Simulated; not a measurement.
Base system: ZrSi₂ (space group Cmcm, No. 63).

```
CELL_PARAMETERS angstrom
      1.85222    -7.39608     0.00000
      1.85222     7.39608     0.00000
      0.00000     0.00000     3.67894
ATOMIC_POSITIONS crystal
  Si 0.94684 0.05316 0.75000
  Si 0.05316 0.94684 0.25000
  Si 0.24979 0.75021 0.75000
  Si 0.75021 0.24979 0.25000
  Zr 0.60537 0.39463 0.75000
  Zr 0.39463 0.60537 0.25000
```

The other end (x = 1) is TiSi2 (space group Cmcm, No. 63): 14.35 Å³/atom, gap zero.

Computed with PBE (plane waves to 420 eV, PAW, scalar-relativistic without spin-orbit coupling).

For the base:

* **Band gap**: zero

Now apply this change: a fraction x = 0.75 of the Zr sites is given to Ti, ordered in a cell of 12 atoms (starting symmetry Pmm2) and fully relaxed.

Starting cell:

```
CELL_PARAMETERS angstrom
      0.00000     0.00000    -3.53954
     -3.56408     0.00000     0.00000
      0.00000    14.23166     0.00000
ATOMIC_POSITIONS crystal
  Si 0.25000 0.50000 0.55316
  Si 0.25000 0.00000 0.05316
  Si 0.75000 0.50000 0.44684
  Si 0.75000 0.00000 0.94684
  Si 0.25000 0.50000 0.25021
  Si 0.25000 0.00000 0.75021
  Si 0.75000 0.50000 0.74979
  Si 0.75000 0.00000 0.24979
  Zr 0.25000 0.50000 0.89463
  Ti 0.25000 0.00000 0.39463
  Ti 0.75000 0.50000 0.10537
  Ti 0.75000 0.00000 0.60537
```

Question: What happens to the deviation of the volume from the linear and band gap?

Answer: The deviation of the volume from the linear (Vegard-type) interpolation amounts to +0.1 %; the band gap remains zero.

Each cell is one ordered arrangement of few atoms, which overstates ordering effects compared with a random alloy. No phonon test of stability was made. The final runs are not spin-polarised.

The program is a code for electronic structure.
